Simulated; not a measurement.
A structure of (LiBr)6/(NaCl)6 rock salt (001) superlattice on LiBr off equilibrium:

```yaml
crystal:
  lattice:
    - [3.89616, 0.00000, 0.00000]
    - [0.00000, 3.89616, 0.00000]
    - [0.00000, 0.00000, 34.02900]
  atoms:
    - { symbol: Li, position: [0.00000, 0.00000, 0.00000] }
    - { symbol: Br, position: [0.50000, 0.50000, 0.00000] }
    - { symbol: Li, position: [0.50000, 0.50000, 0.08096] }
    - { symbol: Br, position: [0.00000, 0.00000, 0.08096] }
    - { symbol: Li, position: [0.00000, 0.00000, 0.16192] }
    - { symbol: Br, position: [0.50000, 0.50000, 0.16192] }
    - { symbol: Li, position: [0.50000, 0.50000, 0.24288] }
    - { symbol: Br, position: [0.00000, 0.00000, 0.24288] }
    - { symbol: Li, position: [0.00000, 0.00000, 0.32384] }
    - { symbol: Br, position: [0.50000, 0.50000, 0.32384] }
    - { symbol: Li, position: [0.50000, 0.50000, 0.40480] }
    - { symbol: Br, position: [0.00000, 0.00000, 0.40480] }
    - { symbol: Na, position: [0.00000, 0.00000, 0.48814] }
    - { symbol: Cl, position: [0.50000, 0.50000, 0.48814] }
    - { symbol: Na, position: [0.50000, 0.50000, 0.57384] }
    - { symbol: Cl, position: [0.00000, 0.00000, 0.57384] }
    - { symbol: Na, position: [0.00000, 0.00000, 0.65955] }
    - { symbol: Cl, position: [0.50000, 0.50000, 0.65955] }
    - { symbol: Na, position: [0.50000, 0.50000, 0.74525] }
    - { symbol: Cl, position: [0.00000, 0.00000, 0.74525] }
    - { symbol: Na, position: [0.00000, 0.00000, 0.83096] }
    - { symbol: Cl, position: [0.50000, 0.50000, 0.83096] }
    - { symbol: Na, position: [0.50000, 0.50000, 0.91667] }
    - { symbol: Cl, position: [0.00000, 0.00000, 0.91667] }
```

Level of theory: PBE (plane waves to 420 eV, PAW). No spin–orbit coupling. Its k-point mesh 6×6×1, Fermi–Dirac width 0.01 eV.

Q: What forces act on the atoms (eV/Å, in the order given), and what is the pressure?

A: 
```
atom     Fx     Fy      Fz
----  -----  -----  ------
Li1   0.000  0.000  -0.093
Br2   0.000  0.000   0.212
Li3   0.000  0.000  -0.009
Br4   0.000  0.000  -0.003
Li5   0.000  0.000   0.000
Br6   0.000  0.000   0.000
Li7   0.000  0.000   0.000
Br8   0.000  0.000   0.000
Li9   0.000  0.000   0.009
Br10  0.000  0.000   0.003
Li11  0.000  0.000   0.093
Br12  0.000  0.000  -0.212
Na13  0.000  0.000   0.237
Cl14  0.000  0.000  -0.108
Na15  0.000  0.000   0.003
Cl16  0.000  0.000   0.001
Na17  0.000  0.000   0.000
Cl18  0.000  0.000   0.000
Na19  0.000  0.000   0.000
Cl20  0.000  0.000   0.000
Na21  0.000  0.000  -0.003
Cl22  0.000  0.000  -0.001
Na23  0.000  0.000  -0.237
Cl24  0.000  0.000   0.108
```

Pressure: 0.74 GPa.
